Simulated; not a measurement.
The parent structure is BN in the zinc blende structure (space group F-43m, No. 216; a = 3.6057 Å).

The other end (x = 1) is AlN in the zinc blende structure (space group F-43m, No. 216): 10.49 Å³/atom, gap 3.19 eV; this end may not be an ambient phase.

Level of theory: PBEsol (PAW, no spin-orbit coupling).

Before the change:

* **Shortest interatomic distance**: 1.561 Å

It is then changed as follows: a fraction x = 0.333 of the B sites is given to Al, ordered in a cell of 6 atoms (starting symmetry Imm2) and fully relaxed.

Starting cell:

```
CELL_PARAMETERS angstrom
      0.00000    -1.94888    -1.94888
     -3.89776     0.00000     0.00000
      1.94888     3.89776    -1.94888
ATOMIC_POSITIONS crystal
  N  0.50000 0.25000 0.00000
  N  0.83333 0.58333 0.66667
  N  0.16667 0.91667 0.33333
  B  0.00000 0.00000 0.00000
  Al 0.33333 0.33333 0.66667
  B  0.66667 0.66667 0.33333
```

Problem. What happens to the mixing energy and shortest interatomic distance?

Solution. The mixing energy amounts to +0.224 eV/atom; the shortest interatomic distance grows by 0.006 Å, from 1.561 Å to 1.567 Å.

These are small ordered cells, not random alloys; other orderings at the same x differ. Whether these cells are dynamically stable was not tested. This is not the structure that AlN has at room temperature and ambient pressure.
